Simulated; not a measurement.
**KI: response to strain**

Start from KI in the rock salt structure (space group Fm-3m, No. 225; a = 7.1824 Å).

Strains are applied to the cell and any free atomic positions relax.

Method: PBE (PAW, spin-orbit coupling left out).

Notes on the quantities. energy relative to the base: free energy F.

| isotropic strain (%) | energy relative to the base (meV/atom) |
|---|---|
| -3 | 13.9 |
| -2.5 | 9.5 |
| -2 | 5.9 |
| -1.5 | ? |
| -1 | 1.4 |
| -0.5 | 0.3 |
| 0 | 0.0 |
| 0.5 | 0.3 |
| 2.5 | 7.8 |

Task: Fit ΔE = Aε² + Bε³ (ε in %) to the rows shown and predict the withheld row.

Result: Least squares on the printed values gives A = 1.38 and B = -0.054 meV/atom (largest residual 0.1 meV/atom); this predicts 3.3 meV/atom, and the run gives 3.3 meV/atom, in agreement.

Whether these cells are dynamically stable was not tested.
